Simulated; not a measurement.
Starting geometry of a relaxation of a model of amorphous Ge₂₈Se₂₈N₃, as a machine-learned potential (CHGNet) left it. It is a model cell: composition and starting density were chosen by hand, and all elements were melted together.

```yaml
crystal:
  lattice:
    - [11.31336, 0.00000, 0.00000]
    - [0.00000, 11.31336, 0.00000]
    - [0.00000, 0.00000, 11.31336]
  atoms:
    - { symbol: Ge, position: [0.68529, 0.37541, 0.39910] }
    - { symbol: Ge, position: [0.88454, 0.63679, 0.08916] }
    - { symbol: Ge, position: [0.13343, 0.85299, 0.03175] }
    - { symbol: Ge, position: [0.47693, 0.39646, 0.69358] }
    - { symbol: Ge, position: [0.86530, 0.35891, 0.90260] }
    - { symbol: Ge, position: [0.29843, 0.39024, 0.41072] }
    - { symbol: Ge, position: [0.75422, 0.84215, 0.60794] }
    - { symbol: Ge, position: [0.01237, 0.69085, 0.76567] }
    - { symbol: Ge, position: [0.41368, 0.13823, 0.71574] }
    - { symbol: Ge, position: [0.52593, 0.14645, 0.00063] }
    - { symbol: Ge, position: [0.70335, 0.13256, 0.77051] }
    - { symbol: Ge, position: [0.62457, 0.54570, 0.12576] }
    - { symbol: Ge, position: [0.04084, 0.89203, 0.60127] }
    - { symbol: Ge, position: [0.80742, 0.29905, 0.14514] }
    - { symbol: Ge, position: [0.04769, 0.82802, 0.29847] }
    - { symbol: Ge, position: [0.13854, 0.32981, 0.80550] }
    - { symbol: Ge, position: [0.52306, 0.91983, 0.88240] }
    - { symbol: Ge, position: [0.25758, 0.08648, 0.94769] }
    - { symbol: Ge, position: [0.37718, 0.69001, 0.20170] }
    - { symbol: Ge, position: [0.79794, 0.99680, 0.99193] }
    - { symbol: Ge, position: [0.69544, 0.62476, 0.31467] }
    - { symbol: Ge, position: [0.44069, 0.58712, 0.49364] }
    - { symbol: Ge, position: [0.03368, 0.48565, 0.46538] }
    - { symbol: Ge, position: [0.44304, 0.07289, 0.40068] }
    - { symbol: Ge, position: [0.75585, 0.00695, 0.36255] }
    - { symbol: Ge, position: [0.30837, 0.40877, 0.03517] }
    - { symbol: Ge, position: [0.11039, 0.20049, 0.42032] }
    - { symbol: Ge, position: [0.39637, 0.74890, 0.72032] }
    - { symbol: Se, position: [0.47585, 0.93381, 0.62158] }
    - { symbol: Se, position: [0.29030, 0.47803, 0.80548] }
    - { symbol: Se, position: [0.25873, 0.67426, 0.56740] }
    - { symbol: Se, position: [0.91119, 0.13793, 0.85888] }
    - { symbol: Se, position: [0.01620, 0.99134, 0.14189] }
    - { symbol: Se, position: [0.11635, 0.29629, 0.02054] }
    - { symbol: Se, position: [0.74395, 0.57342, 0.94289] }
    - { symbol: Se, position: [0.07727, 0.64291, 0.98683] }
    - { symbol: Se, position: [0.32379, 0.88343, 0.13183] }
    - { symbol: Se, position: [0.57707, 0.60253, 0.66247] }
    - { symbol: Se, position: [0.92226, 0.48182, 0.22771] }
    - { symbol: Se, position: [0.56811, 0.23453, 0.51838] }
    - { symbol: Se, position: [0.17138, 0.90404, 0.82928] }
    - { symbol: Se, position: [0.17091, 0.94500, 0.43267] }
    - { symbol: Se, position: [0.45550, 0.61902, 0.01592] }
    - { symbol: Se, position: [0.85110, 0.21637, 0.34630] }
    - { symbol: Se, position: [0.23719, 0.53269, 0.22799] }
    - { symbol: Se, position: [0.83662, 0.81542, 0.81502] }
    - { symbol: Se, position: [0.19196, 0.17216, 0.67644] }
    - { symbol: Se, position: [0.51118, 0.75208, 0.36512] }
    - { symbol: Se, position: [0.86495, 0.03679, 0.58575] }
    - { symbol: Se, position: [0.92115, 0.71984, 0.50883] }
    - { symbol: Se, position: [0.30565, 0.20257, 0.28568] }
    - { symbol: Se, position: [0.58488, 0.03937, 0.23366] }
    - { symbol: Se, position: [0.57931, 0.34703, 0.19749] }
    - { symbol: Se, position: [0.80116, 0.79551, 0.21431] }
    - { symbol: Se, position: [0.96784, 0.43800, 0.71555] }
    - { symbol: Se, position: [0.60833, 0.32800, 0.85949] }
    - { symbol: N, position: [0.41622, 0.06943, 0.88307] }
    - { symbol: N, position: [0.13758, 0.36125, 0.44859] }
    - { symbol: N, position: [0.64540, 0.03993, 0.91724] }
```

These are PBE-D3(BJ), scalar-relativistic without spin-orbit coupling, PAW (unnamed code default set, large-core Se) (plane waves to 420 eV) values and carry that method's errors. Sampling: one k-point at (1/4, 1/4, 1/4); Fermi-Dirac width 0.05 eV; collinear spin, started from a total moment of 1 μB (the moments died out). One k-point is coarse where levels lie close to the Fermi energy, as here: forces can move by some tenths of an eV/Å on a denser mesh. The cell may change its volume and shape.

Neighbours within Ge-Ge 2.81 Å, Ge-Se 2.81 Å, Ge-N 2.29 Å, Se-Se 2.81 Å, Se-N 2.29 Å, N-N 1.70 Å count as bonded. Two cations that share two anions don't count as bonded, nor two that share one unless they lie closer than Ge-Ge 2.57 Å, Ge-Se 2.57 Å, Se-Se 2.57 Å.

Q: What does the relaxation do?

A: The energy falls by 100 meV/atom in 37 steps, and the largest force component goes from 1.02 to 0.027 eV/Å. The run converged. The volume changes by +0.7 %, to 1458.4 Å³ (the energy change holds a step of up to some meV/atom where a fresh plane-wave basis is taken at the new cell). Stress components of up to 0.0 GPa stay. Mean coordination at one set of cut-offs (Ge-Ge bonds are counted too): Ge 2.82 to 3.11, Se 2.36 to 2.43, N 3.67 to 3.67.

Q: How do the atoms move (Å, apart from the cell's own change and a common shift)?

A: 
```json
[
 {"atom": "Ge14", "dx": "1.53", "dy": "0.00", "dz": "0.86"},
 {"atom": "Ge13", "dx": "-0.77", "dy": "1.28", "dz": "0.68"},
 {"atom": "Se49", "dx": "-1.41", "dy": "-0.44", "dz": "-0.46"},
 {"atom": "Ge23", "dx": "1.20", "dy": "-0.34", "dz": "0.48"},
 {"atom": "N58", "dx": "1.14", "dy": "-0.19", "dz": "-0.17"},
 {"atom": "Ge27", "dx": "0.61", "dy": "0.30", "dz": "-0.93"},
 {"atom": "Se42", "dx": "0.05", "dy": "1.12", "dz": "0.20"},
 {"atom": "Ge6", "dx": "0.98", "dy": "-0.26", "dz": "-0.51"},
 {"atom": "Se39", "dx": "0.52", "dy": "0.23", "dz": "0.94"},
 {"atom": "Se31", "dx": "-0.11", "dy": "-0.25", "dz": "-0.99"},
 {"atom": "Ge15", "dx": "-0.15", "dy": "0.92", "dz": "0.31"},
 {"atom": "Se44", "dx": "0.25", "dy": "0.20", "dz": "0.87"},
 {"atom": "Se50", "dx": "0.54", "dy": "0.56", "dz": "0.49"},
 {"atom": "Se55", "dx": "-0.79", "dy": "0.13", "dz": "0.43"},
 {"atom": "Se46", "dx": "-0.70", "dy": "-0.50", "dz": "-0.21"},
 {"atom": "Ge25", "dx": "0.84", "dy": "0.25", "dz": "-0.11"},
 {"atom": "Ge7", "dx": "-0.10", "dy": "-0.71", "dz": "-0.40"},
 {"atom": "Se51", "dx": "0.33", "dy": "-0.08", "dz": "-0.75"},
 {"atom": "Ge28", "dx": "-0.67", "dy": "-0.33", "dz": "-0.31"},
 {"atom": "Se47", "dx": "-0.63", "dy": "0.38", "dz": "0.31"},
 {"atom": "Ge20", "dx": "-0.19", "dy": "-0.65", "dz": "-0.42"},
 {"atom": "Se35", "dx": "0.34", "dy": "-0.26", "dz": "0.65"},
 {"atom": "Ge4", "dx": "-0.75", "dy": "-0.10", "dz": "0.20"},
 {"atom": "Ge2", "dx": "0.39", "dy": "0.01", "dz": "0.65"},
 {"atom": "Ge24", "dx": "0.63", "dy": "-0.20", "dz": "-0.35"},
 {"atom": "Ge9", "dx": "-0.31", "dy": "-0.39", "dz": "-0.53"},
 {"atom": "Se38", "dx": "-0.58", "dy": "-0.30", "dz": "0.29"},
 {"atom": "Ge11", "dx": "-0.63", "dy": "-0.28", "dz": "-0.16"},
 {"atom": "Se32", "dx": "-0.46", "dy": "-0.44", "dz": "-0.33"},
 {"atom": "Se52", "dx": "0.68", "dy": "0.01", "dz": "-0.17"},
 {"atom": "Ge16", "dx": "-0.43", "dy": "0.53", "dz": "0.14"},
 {"atom": "Ge18", "dx": "-0.24", "dy": "0.18", "dz": "-0.59"},
 {"atom": "Ge21", "dx": "0.48", "dy": "0.11", "dz": "0.37"},
 {"atom": "Se36", "dx": "-0.08", "dy": "0.40", "dz": "0.44"},
 {"atom": "Ge5", "dx": "-0.23", "dy": "-0.22", "dz": "0.49"},
 {"atom": "Ge17", "dx": "-0.47", "dy": "-0.15", "dz": "-0.29"},
 {"atom": "N57", "dx": "-0.27", "dy": "0.01", "dz": "-0.50"},
 {"atom": "Ge26", "dx": "0.29", "dy": "-0.35", "dz": "0.29"},
 {"atom": "Se29", "dx": "-0.16", "dy": "-0.51", "dz": "0.04"},
 {"atom": "Se30", "dx": "-0.30", "dy": "0.32", "dz": "0.26"},
 {"atom": "Se37", "dx": "-0.26", "dy": "0.07", "dz": "0.42"},
 {"atom": "Se33", "dx": "-0.09", "dy": "0.47", "dz": "-0.13"},
 {"atom": "Se34", "dx": "-0.19", "dy": "0.45", "dz": "-0.02"},
 {"atom": "Se43", "dx": "0.43", "dy": "0.22", "dz": "0.01"},
 {"atom": "N59", "dx": "-0.28", "dy": "-0.30", "dz": "-0.25"},
 {"atom": "Se45", "dx": "0.38", "dy": "-0.07", "dz": "-0.24"},
 {"atom": "Ge12", "dx": "0.24", "dy": "-0.12", "dz": "0.34"},
 {"atom": "Ge10", "dx": "-0.12", "dy": "-0.14", "dz": "-0.37"},
 {"atom": "Ge3", "dx": "-0.19", "dy": "0.33", "dz": "0.11"},
 {"atom": "Se53", "dx": "0.32", "dy": "-0.16", "dz": "-0.18"},
 {"atom": "Ge22", "dx": "0.12", "dy": "-0.23", "dz": "-0.29"},
 {"atom": "Se41", "dx": "-0.32", "dy": "-0.05", "dz": "0.10"},
 {"atom": "Ge8", "dx": "-0.32", "dy": "-0.06", "dz": "0.03"},
 {"atom": "Ge19", "dx": "0.14", "dy": "0.02", "dz": "-0.29"},
 {"atom": "Se40", "dx": "-0.12", "dy": "0.08", "dz": "-0.26"},
 {"atom": "Se48", "dx": "0.12", "dy": "-0.20", "dz": "-0.11"},
 {"atom": "Se56", "dx": "-0.19", "dy": "-0.17", "dz": "-0.03"},
 {"atom": "Se54", "dx": "-0.07", "dy": "-0.04", "dz": "-0.08"},
 {"atom": "Ge1", "dx": "0.04", "dy": "-0.06", "dz": "-0.03"}
]
```
